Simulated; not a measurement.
## KI with two functionals, pressure 15 GPa

Base system: KI in the rock salt structure (space group Fm-3m, No. 225; a = 7.181 Å).

(Cell as relaxed with PBE.)

Levels (PAW): PBE (420 eV, scalar-relativistic without spin-orbit coupling); r2SCAN (500 eV, no SOC).

Each level relaxes its own structure.

```json
[
 {"base": "volume per atom", "PBE": "46.29 Å³", "r2SCAN": "44.58 Å³"},
 {"base": "lattice parameter a", "PBE": "7.181 Å", "r2SCAN": "7.092 Å"},
 {"base": "band gap", "PBE": "3.86 eV", "r2SCAN": "4.58 eV"}
]
```

The change: cell and atoms relaxed at a pressure of 15 GPa.

```tsv
quantity	PBE	r2SCAN
shift of the gap caused by the change	-0.07 eV	-0.36 eV
band gap	3.78 eV	4.23 eV
hole mass (degenerate bands, along [100])	0.26, 1.5, 1.5 mₑ (at Γ)	0.27, 1.5, 1.5 mₑ (at Γ)
smallest direct gap	4.41 eV	4.86 eV
lattice parameter a	6.152 Å	6.153 Å
```

PBE's shift of the gap caused by the change lies 0.282 eV above r2SCAN's; PBE's band gap lies 0.444 eV below r2SCAN's; PBE's smallest direct gap lies 0.45 eV below r2SCAN's. Neither level is exact; r2SCAN is the comparison here, not a measurement.

With I present, leaving out spin-orbit coupling can change the band edges. Load acts through the strain it causes; cell and atoms are relaxed under it. Masses are band curvatures over ±0.01 Å⁻¹ around the edge. No phonon test of stability was made. Real KI changes to the caesium chloride structure well below 15 GPa, so the compressed rock salt cell is hypothetical; no other phases were tried under pressure.
